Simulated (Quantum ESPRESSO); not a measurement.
**A self-consistent single point of MoPd3 (R-3m, 4 atoms in the cell) with Quantum ESPRESSO**

Method: PBEsol, GBRV 1.5 ultrasoft (PBESOL) pseudopotentials (plane waves; Quantum ESPRESSO).

Input as run:

```fortran
&control
   calculation = 'scf',
   prefix = 'scf',
   outdir = './out',
   pseudo_dir = './',
   tprnfor = .true.,
   tstress = .true.,
/
&system
   ibrav = 0,
   nat = 4,
   ntyp = 2,
   ecutwfc = 40,
   ecutrho = 320,
   occupations = 'smearing',
   smearing = 'gaussian',
   degauss = 0.0036749,
/
&electrons
   conv_thr = 1.0d-10,
/
ATOMIC_SPECIES
Mo    95.9500  mo_pbesol_v1.uspp.F.UPF
Pd   106.4200  pd_pbesol_v1.4.uspp.F.UPF
ATOMIC_POSITIONS angstrom
Mo    0.0000000000    0.0000000000    0.0000000000
Pd    0.0000000000    0.0000000000    6.6922078977
Pd    0.0000000000    0.0000000000   19.8704971023
Pd    0.0000000000    0.0000000000   13.2813525000
K_POINTS automatic
9 9 9  0 0 0
CELL_PARAMETERS angstrom
   1.3523342319     0.7807705328     8.8542350000
  -1.3523342319     0.7807705328     8.8542350000
   0.0000000000    -1.5615410656     8.8542350000
```

Log, with long lists cut:

```
     Message from routine setup:
     using ibrav=0 with symmetry is DISCOURAGED, use correct ibrav instead
     G-vector sticks info
     --------------------
     sticks:   dense  smooth     PW     G-vecs:    dense   smooth      PW
     Sum        2185    1101    399                36689    12955    2819

     bravais-lattice index     =            0
     lattice parameter (alat)  =      16.9903  a.u.
     unit-cell volume          =     378.5353 (a.u.)^3
     number of atoms/cell      =            4
     number of atomic types    =            2
     number of electrons       =        62.00
     number of Kohn-Sham states=           37
     kinetic-energy cutoff     =      40.0000  Ry
     charge density cutoff     =     320.0000  Ry
     scf convergence threshold =      1.0E-10
     mixing beta               =       0.7000
     number of iterations used =            8  plain     mixing
     Exchange-correlation= SLA  PW   PSX  PSC
                           (   1   4  10   8   0   0   0)

     crystal axes: (cart. coord. in units of alat)
               a(1) = (   0.150412   0.086840   0.984802 )
               a(2) = (  -0.150412   0.086840   0.984802 )
               a(3) = (   0.000000  -0.173681   0.984802 )

     reciprocal axes: (cart. coord. in units 2 pi/alat)
               b(1) = (  3.324207  1.919232  0.338478 )
               b(2) = ( -3.324207  1.919232  0.338478 )
               b(3) = (  0.000000 -3.838464  0.338478 )

     ./mo_pbesol_v1.uspp.F.UPF
     Pseudo is Ultrasoft + core correction, Zval = 14.0
     Using radial grid of  889 points,  6 beta functions with:
     Q(r) pseudized with  6 coefficients,  rinner =    1.000   1.000   1.000
                                                       1.000   1.000

     ./pd_pbesol_v1.4.uspp.F.UPF
     Pseudo is Ultrasoft + core correction, Zval = 16.0
     Using radial grid of  887 points,  6 beta functions with:
     Q(r) pseudized with  8 coefficients,  rinner =    1.130   1.130   1.130
                                                       1.130   1.130

     atomic species   valence    mass     pseudopotential
     Mo               14.00    95.95000     Mo( 1.00)
     Pd               16.00   106.42000     Pd( 1.00)

     12 Sym. Ops., with inversion, found

   Cartesian axes

     site n.     atom                  positions (alat units)
         1        Mo     tau(   1) = (   0.0000000   0.0000000   0.0000000  )
         2        Pd     tau(   2) = (   0.0000000   0.0000000   0.7443331  )
         3        Pd     tau(   3) = (   0.0000000   0.0000000   2.2100730  )
         4        Pd     tau(   4) = (   0.0000000   0.0000000   1.4772031  )

     number of k points=    85  Gaussian smearing, width (Ry)=  0.0037
                       cart. coord. in units 2pi/alat
        k(    1) = (   0.0000000   0.0000000   0.0000000), wk =   0.0027435
        k(    2) = (   0.0000000  -0.4264960   0.0376086), wk =   0.0164609
        k(    3) = (   0.0000000  -0.8529919   0.0752172), wk =   0.0164609
   [... 82 lines left out ...]

     Dense  grid:    36689 G-vectors     FFT dimensions: ( 100, 100, 100)

     Smooth grid:    12955 G-vectors     FFT dimensions: (  72,  72,  72)

     Initial potential from superposition of free atoms

     starting charge      60.4990, renormalised to      62.0000

     negative rho (up, down):  2.265E-01 0.000E+00

     Self-consistent Calculation

     iteration #  1     ecut=    40.00 Ry     beta= 0.70
     Davidson diagonalization with overlap
     ethr =  1.00E-02,  avg # of iterations =  2.0

     negative rho (up, down):  2.277E-01 0.000E+00

     total energy              =    -732.05585844 Ry
     estimated scf accuracy    <       5.42208626 Ry

     iteration #  2     ecut=    40.00 Ry     beta= 0.70
     Davidson diagonalization with overlap
     ethr =  8.75E-03,  avg # of iterations =  3.0

     negative rho (up, down):  2.290E-01 0.000E+00

     total energy              =    -725.58369529 Ry
     estimated scf accuracy    <      88.61582933 Ry

     iteration #  3     ecut=    40.00 Ry     beta= 0.70
     Davidson diagonalization with overlap
     ethr =  8.75E-03,  avg # of iterations =  3.6

     negative rho (up, down):  2.325E-01 0.000E+00

     total energy              =    -732.79715835 Ry
     estimated scf accuracy    <      52.29063336 Ry

   [... 12 blocks of this kind left out ...]

     iteration # 16     ecut=    40.00 Ry     beta= 0.70
     Davidson diagonalization with overlap
     ethr =  1.14E-11,  avg # of iterations =  2.0

     negative rho (up, down):  2.331E-01 0.000E+00

     total energy              =    -735.27451262 Ry
     estimated scf accuracy    <          4.9E-10 Ry

     iteration # 17     ecut=    40.00 Ry     beta= 0.70
     Davidson diagonalization with overlap
     ethr =  7.95E-13,  avg # of iterations =  2.2

     negative rho (up, down):  2.331E-01 0.000E+00

     End of self-consistent calculation

          k = 0.0000 0.0000 0.0000 (  1611 PWs)   bands (ev):

   -39.9383 -29.5584 -29.5233 -29.0899 -29.0899 -29.0891 -29.0891 -28.7027
   -28.5895 -28.5895 -14.1447 -13.1844 -13.1844  13.2689  14.8381  15.0938
    15.3230  17.5181  17.6924  17.6924  17.7893  17.9166  17.9166  18.1070
    18.1070  18.8947  18.9998  18.9998  19.3539  19.3539  20.2456  20.2456
    20.9673  20.9673  21.8991  23.7069  23.7069

          k = 0.0000-0.4265 0.0376 (  1599 PWs)   bands (ev):

   -39.9091 -29.5492 -29.5188 -29.1365 -29.1349 -29.1010 -29.1001 -28.6977
   -28.6339 -28.6003 -14.1173 -13.3699 -13.2261  13.7027  15.1963  15.4181
    15.7277  17.1839  17.4251  17.4793  17.8761  17.9072  17.9451  18.1911
    18.2898  18.5961  18.7671  19.0746  19.2455  19.7854  20.1576  20.3164
    20.4599  21.2676  22.0352  23.6355  24.8947

   [... 83 blocks of this kind left out ...]

     the Fermi energy is    21.1793 ev

!    total energy              =    -735.27451263 Ry
     estimated scf accuracy    <          1.8E-12 Ry
     smearing contrib. (-TS)   =      -0.00046311 Ry
     internal energy E=F+TS    =    -735.27404951 Ry

     The total energy is F=E-TS. E is the sum of the following terms:
     one-electron contribution =    -132.07316430 Ry
     hartree contribution      =     119.45787041 Ry
     xc contribution           =    -112.89740690 Ry
     ewald contribution        =    -609.76134872 Ry

     convergence has been achieved in  17 iterations

     negative rho (up, down):  2.331E-01 0.000E+00

     Forces acting on atoms (cartesian axes, Ry/au):

     atom    1 type  1   force =     0.00000000    0.00000000    0.00000000
     atom    2 type  2   force =     0.00000000    0.00000000   -0.00908985
     atom    3 type  2   force =     0.00000000    0.00000000    0.00908985
     atom    4 type  2   force =     0.00000000   -0.00000000    0.00000000

     Total force =     0.012855     Total SCF correction =     0.000003

     negative rho (up, down):  2.331E-01 0.000E+00
          total   stress  (Ry/bohr**3)                   (kbar)     P=      117.28
   0.00080083  -0.00000000  -0.00000000          117.81       -0.00       -0.00
   0.00000000   0.00080083  -0.00000000            0.00      117.81       -0.00
   0.00000000  -0.00000000   0.00079000            0.00       -0.00      116.21

   JOB DONE.
```

The run converged in 17 iterations.

The starting cell comes from a database of computed structures (which also holds hypothetical and non-ambient phases and stackings), without a prior relaxation at this level. Its lattice was rescaled by a random factor within 2.5 % of one. Spin polarisation is off. With a pressure of about 12 GPa the cell is away from its equilibrium volume at this level.

Cost on one core of a shared machine: roughly 10 min.
